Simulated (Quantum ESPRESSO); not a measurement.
Density of states of a (001) slab of Zn (cut from a parent of space group no. 194; 4 atoms in the cell).

```xyz
4
Lattice="2.6144 0.0000 0.0000 -1.3072 2.2641 0.0000 0.0000 0.0000 19.3098" Properties=species:S:1:pos:R:3 pbc="T T T"
Zn     0.0773     1.4299     6.0394
Zn     1.2534     0.8677     8.3608
Zn    -0.0464     1.4652    10.8440
Zn     1.3301     0.7654    13.3755
```

Computed with PBEsol, PSlibrary PAW (PBE) pseudopotentials (plane waves; Quantum ESPRESSO 7.5).

SCF settings: ecutwfc = 50 Ry; ecutrho = 300 Ry; occupations = smearing; smearing = cold; degauss = 0.0099958 Ry; input_dft = pbesol; potentials = {Zn: Zn.pbe-dn-kjpaw_psl.1.0.0.UPF}; K_POINTS = automatic 8 8 1 0 0 0; conv_thr = 1e-10 Ry; mixing_beta = 0.4. Keys of the DOS step: nscf.calculation = nscf; nscf.occupations = tetrahedra_opt; nscf.nbnd = 32; nscf.startingwfc = random; nscf.diago_thr_init = 1e-06; nscf.diagonalization = cg; nscf.K_POINTS = automatic 20 20 1 0 0 0; dos.x.fildos = dos.dat; dos.x.Emin = -15 eV; dos.x.Emax = 30 eV; dos.x.DeltaE = 0.1 eV.

The starting cell comes from a database of computed structures (which also holds hypothetical and non-ambient phases and stackings), without a prior relaxation at this level. The slab is cut from that crystal, and its faces are unrelaxed. Its atoms were displaced at random.

Total DOS (both spins), as means of the tabulated values in each energy bin; the zero is the program's Fermi level or highest filled level, and the curve is cut to this window:

```
E (eV) | states/eV/cell
    -7.80 | ################# 23.6
    -7.40 | #################### 27.9
    -7.00 | ############################## 41.2
    -6.60 | ####### 9.17
    -6.20 | # 0.93
    -5.80 | # 0.90
    -5.40 | # 0.82
    -5.00 | # 0.79
    -4.60 | # 0.91
    -4.20 | # 1.07
    -3.80 | # 1.05
    -3.40 | # 1.03
    -3.00 | # 1.03
    -2.60 | # 1.11
    -2.20 | # 1.21
    -1.80 | # 1.13
    -1.40 | # 1.32
    -1.00 | # 1.32
    -0.60 | # 1.21
    -0.20 | # 0.99
     0.20 | # 0.78
     0.60 | # 0.72
     1.00 | # 1.23
     1.40 | # 1.36
     1.80 | # 1.77
     2.20 | # 1.52
     2.60 | # 1.41
```

Around zero the curve holds about 0.8 states/eV/cell.
